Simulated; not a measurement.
Consider ZrO2 in the fluorite structure (space group Fm-3m, No. 225; a = 5.089 Å).

The other end (x = 1) is HfO₂ in the fluorite structure (space group Fm-3m, No. 225): 10.79 Å³/atom, gap 4.30 eV; this end may not be an ambient phase.

Calculations: plane-wave PAW DFT at the r2SCAN level (unnamed code 500 eV), scalar-relativistic without spin-orbit coupling.

For the base:

| Item | Value |
|---|---|
| Shortest interatomic distance | 2.204 Å |
| Band gap | 3.89 eV |

Modification: Hf replaces 66.7 % of the Zr, ordered in a cell of 9 atoms (starting symmetry P-3m1) and fully relaxed.

Starting cell:

```xyz
9
Lattice="-2.5344 0.0000 -2.5344 2.5344 -2.5344 0.0000 -5.0688 -5.0688 5.0688" Properties=species:S:1:pos:R:3 pbc="T T T"
Hf     0.0000     0.0000     0.0000
Zr    -2.5344    -5.0688     2.5344
Hf    -2.5344    -2.5344     0.0000
O     -3.8016    -6.3360     3.8016
O     -3.8016    -3.8016     1.2672
O      1.2672    -3.8016     1.2672
O     -3.8016    -3.8016     3.8016
O     -1.2672    -3.8016     1.2672
O     -1.2672    -1.2672    -1.2672
```

Q: Predict the new gap character.

A: The gap character (in this cell's own zone, which can be folded) amounts to indirect, M → Γ.

Q: How does this affect the shortest interatomic distance?

A: The shortest interatomic distance decreases by 0.019 Å to 2.185 Å.

Q: What happens to the band gap?

A: The band gap rises by 0.167 eV to 4.05 eV.

Q: Predict the new deviation of the volume from the linear.

A: The deviation of the volume from the linear (Vegard-type) interpolation comes out as 0.0 %.

These are small ordered cells, not random alloys; other orderings at the same x differ. With Hf present, leaving out spin-orbit coupling can change the band edges. Stability against distortions was not tested. This is not the structure that ZrO2 has at room temperature and ambient pressure. This is not the structure that HfO2 has at room temperature and ambient pressure. Labels are those of the standard path for the cell's own space group.
